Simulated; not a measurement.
**Response to strain in Mg2Ge**

The reference is Mg2Ge in the anti-fluorite structure (space group Fm-3m, No. 225; a = 6.3640 Å).

Strains are applied to the cell and any free atomic positions relax.

Calculations: DFT with PBEsol, PAW potentials and a 420 eV plane-wave cutoff, without spin-orbit coupling, earlier PAW set.

| isotropic strain (%) | pressure (GPa) |
|---|---|
| -5.76 | 13.4 |
| -3.12 | 6.1 |
| -1.25 | ? |
| -0.76 | 1.3 |
| 0 | 0.0 |

Problem. Fit P = P₀ − Bδ + Cδ² with δ = (1 + ε)³ − 1 to the rows shown and predict the withheld row.

Solution. Least squares on the printed values gives P₀ = 0.0 GPa, B = 48.6 GPa, C = 204 GPa (largest residual 0.1 GPa); this predicts 2.1 GPa, and the run gives 2.1 GPa, in agreement.

Stability against distortions was not tested. The final runs are not spin-polarised.
